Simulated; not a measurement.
Take Zr in the hcp (Mg type) structure (space group P6_3/mmc, No. 194; relaxed with 0.1 eV smearing) as the base.

```
Zr
1.0
    3.23075     0.00000     0.00000
   -1.61538     2.79791     0.00000
    0.00000     0.00000     5.17925
Zr
2
Cartesian
  0.00000   1.86527   3.88444
  1.61538   0.93264   1.29481
```

Cartesian axes are those of the cell as printed.

Computed with plane-wave PAW DFT at the PBE level (unnamed code 420 eV), no spin-orbit coupling, earlier PAW set.

Strains are applied to the cell and any free atomic positions relax; under biaxial strain the out-of-plane vector relaxes too.

One change was made to it. Results:

```csv
quantity,base,after
"pressure (mean of the normal stresses, compression positive)",0.0 GPa,-5.2 GPa
band gap,zero,zero
```

Problem. Name the change that was made.
A. biaxial strain +0.56 %, plane normal [001], relaxed out of plane
B. strain tensor (xx, yy, zz, yz, xz, xy) = (−1.49, −0.25, −1.99, +0.08, +0.11, +0.56) %
C. isotropic strain +2.09 %
D. strain tensor (xx, yy, zz, yz, xz, xy) = (−0.11, −0.12, +0.46, +0.36, −0.33, +1.32) %
E. tensor shear ε_xy = +3.14 %

Solution. C, isotropic strain +2.09 %. For comparison, the pressure in the other runs: strain tensor (xx, yy, zz, yz, xz, xy) = (−1.49, −0.25, −1.99, +0.08, +0.11, +0.56) % gives 3.8 GPa; tensor shear ε_xy = +3.14 % gives 0.0 GPa; biaxial strain +0.56 %, plane normal [001], relaxed out of plane gives -0.6 GPa; strain tensor (xx, yy, zz, yz, xz, xy) = (−0.11, −0.12, +0.46, +0.36, −0.33, +1.32) % gives -0.2 GPa.

Whether these cells are dynamically stable was not tested. All final runs are without spin polarisation.
